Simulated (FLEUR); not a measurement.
Input and output of a self-consistent single point for Mo (Im-3m, 1 atom in the cell) (FLEUR).

Computed with PBE, all-electron FLAPW (FLEUR), scalar-relativistic valence.

```xyz
1
Lattice="-1.5680 1.5680 1.5680 1.5680 -1.5680 1.5680 1.5680 1.5680 -1.5680" Properties=species:S:1:pos:R:3 pbc="T T T"
Mo     0.0000     0.0000     0.0000
```

Reference input (self-consistent single point, DFT, PBE, all-electron FLAPW (FLEUR), scalar-relativistic valence): Kmax = 4.2 1/bohr; GmaxXC = 14.7 1/bohr; xcFunctional = pbe; jspins = 1; l_soc = F; mode = hist; fermiSmearingEnergy = 0.00367493 Htr; mesh (inpgen div1-3) = 19 19 19; inpgen gamma flag = false; Gmax = 14.7 1/bohr; numbands = 0; maxIterBroyd = 99. This run's input differs from it in these lines:

```diff
@@ -22,3 +22,3 @@
    <calculationSetup>
-      <cutoffs Kmax="4.2" Gmax="14.7" GmaxXC="14.7" numbands="0"/>
+      <cutoffs Kmax="3.2" Gmax="11.2" GmaxXC="11.2" numbands="0"/>
       <scfLoop itmax="80" minDistance="0.00001" maxIterBroyd="99" imix="Anderson" alpha="0.05" precondParam="0.0" spinf="2.0"/>
```

Output, abridged:

```
 Iteration:     1   Distance:      17.53643610 me/bohr^3
 Iteration:     2   Distance:      16.06520938 me/bohr^3
 Iteration:     3   Distance:       6.38040839 me/bohr^3
 Iteration:     4   Distance:       4.54756962 me/bohr^3
 Iteration:     5   Distance:       2.40165616 me/bohr^3
   [... 5 lines left out ...]
 Iteration:    11   Distance:       0.00077273 me/bohr^3
 Iteration:    12   Distance:       0.00006380 me/bohr^3
 Iteration:    13   Distance:       0.00002789 me/bohr^3
 Iteration:    14   Distance:       0.00000081 me/bohr^3
 Run finished successfully
 Stop message:
   Structural relaxation: Done

[file out, last iteration]
             iter=     15
[...]
          total density-effective poten   -6.5994932030E+03
          total charge density-energy d   -1.2392155164E+02
 Updated energy parameters for spin:           1
[...]
 fermi energy and band-weighting factors:

[...]
FERMIE:
          first approx. to ef    (T=0)  :   0.543165 htr   (energy of the highest occ. eigenvalue)
          number of occ. states  (T=0)  :       1544
          first approx. to seigv (T=0)  :  -5.331214 htr
          sum of weights of occ. states :   7.000146
          sum of semicore charge        :   0.000000 e
FERHIS:  Fermi-Energy by histogram:
          bandgap                     :   0.000184 htr
   [... lines left out ...]
          charge neutrality (T=0)     :   0.000292    (zero if the highest occ. eigenvalue is "entirely" occupied)
     EF_NEWTON:  Adjust Fermi-Energy by Newton-Method.
 Direct bandgap for spin            1 :    1.0910193870346419E-002  Htr
   [... lines left out ...]
 ---->    (input%tkb*entropy) TS=              0.0007596086 htr
 ---->    free energy=                     -4049.5843401442 htr
      extrapolation for T->0
 ---->    total electron energy=           -4049.5839603399 htr
 ***** TOTAL FORCES ON ATOMS *****
 TOTAL FORCE FOR ATOM TYPE=  1  X=  0.000   Y=  0.000   Z=  0.000
                       FX_TOT= 0.000000 FY_TOT= 0.000000 FZ_TOT= 0.000000
 Structural relaxation: Done
```

The run converged in 14 iterations. FLEUR gives forces in its relaxation mode, with a further iteration, so its stop message speaks of a relaxation. Against the reference run the free energy goes up by 176 meV/atom.

The starting cell comes from a database of computed structures (which also holds hypothetical and non-ambient phases and stackings), without a prior relaxation at this level. Its lattice was rescaled by a random factor within 2.5 % of one. Spin polarisation is off. Values depend on the basis (sphere radii, cutoffs, local orbitals), which need not be converged. The log's line on a gap gives a spacing of levels on this mesh, which the program prints for metals too.
